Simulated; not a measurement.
Surface energy of the (311) surface of alpha tin in its 1x1 cell, outermost plane spacing 0.50 Å in the ideal cut (one of several cuts of this face), worked from total energies, which count from the potentials' own zero.

The numbers are results of PBE (plane waves to 420 eV, PAW), not measurements.

Model: 12-atom slab, 10.5 Å thick at the start, 8x5x1 mesh, Fermi-Dirac 0.1 eV, dipole correction, all atoms relaxed; held to the part of the start's symmetry that mesh and held atoms allow; no spin, no spin-orbit, no U.

| quantity | value |
|---|---|
| slab, Sn12 | -72287.4728 eV |
| bulk cell, Sn2, on the slab's in-plane mesh | -12048.4236 eV |
| area of one face | 36.744 Å² |

Problem. What surface energy follows, as the mean over the slab's two faces?

Solution. the slab holds N = 6 bulk cells, so E(slab) − N·E(bulk) = 3.069 eV. Divided by 2A = 73.49 Å² this is 41.8 meV/Å², and with 1 eV/Å² = 16.02 J/m², γ = 0.67 J/m².
